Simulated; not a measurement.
H2 on monolayer 1H WS2, one in a 3x3 cell, energies for each (79.2 Å²). Energies are against H2(g), without zero-point or thermal terms; each row is named by its start.

Host crystal: monolayer 1H WS2, with a band gap (PBE, scalar-relativistic without spin-orbit coupling).

These are PBE with D3(BJ) dispersion (plane waves to 420 eV, PAW) values and carry that method's errors.

Model: 29-atom slab, 2x2x1 mesh, Fermi-Dirac 0.01 eV, dipole correction, 1 atoms held, the rest relaxed; each run with such symmetry as its start has; no spin, no spin-orbit, no U.

A negative adsorption energy means that the adsorbate is more stable on the surface than in its reference. Starts that drift may end in the same place. Heights count from the host atoms within 0.3 Å of the top one.

```json
[
 {"starting site": "top S", "E_ads (eV)": "-0.04", "height (Å)": "3.43", "nearest host atom (Å)": "S 3.45", "bonded to": "none within bonding distance", "change of the vacuum step (eV)": "-0.01", "lateral drift (Å)": "0.1"},
 {"starting site": "over W at depth 1.6 Å", "E_ads (eV)": "-0.07", "height (Å)": "2.92", "nearest host atom (Å)": "S 3.28", "bonded to": "none within bonding distance", "change of the vacuum step (eV)": "-0.01", "lateral drift (Å)": "0.1"},
 {"starting site": "hollow S-S-S", "E_ads (eV)": "-0.06", "height (Å)": "3.01", "nearest host atom (Å)": "S 3.36", "bonded to": "none within bonding distance", "change of the vacuum step (eV)": "-0.01", "lateral drift (Å)": "0.1"},
 {"starting site": "bridge S-S (span 3.2 Å)", "E_ads (eV)": "-0.07", "height (Å)": "2.77", "nearest host atom (Å)": "S 3.11", "bonded to": "none within bonding distance", "change of the vacuum step (eV)": "-0.01", "lateral drift (Å)": "1.1"}
]
```
